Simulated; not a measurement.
The reference is Au in the fcc (Cu type) structure (space group Fm-3m, No. 225; a = 4.083 Å). Axes: x, y, z lie along the cube axes.

The values are results of plane-wave PAW DFT at the PBEsol level (unnamed code 420 eV), no SOC, not measurements.

Strains are applied to the cell and any free atomic positions relax; under biaxial strain the out-of-plane vector relaxes too.

One change was made to it. Results:

```csv
quantity,base,after
energy relative to the base (free energy F),0 meV/atom,+10 meV/atom
"pressure (mean of the normal stresses, compression positive)",0.0 GPa,3.1 GPa
shortest interatomic distance,2.887 Å,2.825 Å
```

Q: What was done to the base?
(A) uniaxial strain ε_xx = +1.25 %
(B) uniaxial strain ε_xx = −2.17 %
(C) strain tensor (xx, yy, zz, yz, xz, xy) = (+1.57, +0.28, −1.70, −0.16, −1.37, +0.32) %
(D) biaxial strain −0.66 %, plane normal [111], relaxed out of plane
(E) biaxial strain −2.16 %, plane normal [111], relaxed out of plane

A: E, biaxial strain −2.16 %, plane normal [111], relaxed out of plane. For comparison, the energy relative to the base in the other runs: uniaxial strain ε_xx = +1.25 % gives +1.6 meV/atom; uniaxial strain ε_xx = −2.17 % gives +5.2 meV/atom; biaxial strain −0.66 %, plane normal [111], relaxed out of plane gives +0.9 meV/atom; strain tensor (xx, yy, zz, yz, xz, xy) = (+1.57, +0.28, −1.70, −0.16, −1.37, +0.32) % gives +2.5 meV/atom.

All runs use a 20×20×20 k-mesh. No phonon test of stability was made.
